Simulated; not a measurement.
Start of a relaxation of TaSe2 on TaSe2 (TaSe2 trigonal-prismatic (1H); facing Se atop Se, which symmetry holds and which is mostly a maximum against sliding):

```yaml
crystal:
  lattice:
    - [3.43743, 0.00000, 0.00000]
    - [-1.71871, 2.97690, 0.00000]
    - [0.00000, 0.00000, 27.82000]
  atoms:
    - { symbol: Se, position: [0.66667, 0.33333, 0.32351] }
    - { symbol: Ta, position: [0.33333, 0.66667, 0.38390] }
    - { symbol: Se, position: [0.66667, 0.33333, 0.44428] }
    - { symbol: Se, position: [0.66667, 0.33333, 0.55572] }
    - { symbol: Ta, position: [0.33333, 0.66667, 0.61610] }
    - { symbol: Se, position: [0.66667, 0.33333, 0.67649] }
```

These are PBE+D3(BJ) (plane waves to 420 eV, PAW) values and carry that method's errors. Spin–orbit coupling is left out; the runs are not spin-polarised. Its k-point mesh 15×15×1, Fermi–Dirac width 0.05 eV. A dipole correction is on.

Held fixed: the whole cell; free forces relaxed under 0.012 eV/Å.

Question: What does it relax into, and how much energy is released?

Answer: The energy falls by 0.058 eV, and the end has space group P-6m2, which the start had and the run cannot lower; the largest move of an atom within the cell is 0.188 Å (Se3).

```yaml
crystal:
  lattice:
    - [3.43743, 0.00000, 0.00000]
    - [-1.71871, 2.97690, 0.00000]
    - [0.00000, 0.00000, 27.82000]
  atoms:
    - { symbol: Se, position: [0.66667, 0.33333, 0.31680] }
    - { symbol: Ta, position: [0.33333, 0.66667, 0.37743] }
    - { symbol: Se, position: [0.66667, 0.33333, 0.43751] }
    - { symbol: Se, position: [0.66667, 0.33333, 0.56249] }
    - { symbol: Ta, position: [0.33333, 0.66667, 0.62257] }
    - { symbol: Se, position: [0.66667, 0.33333, 0.68320] }
```
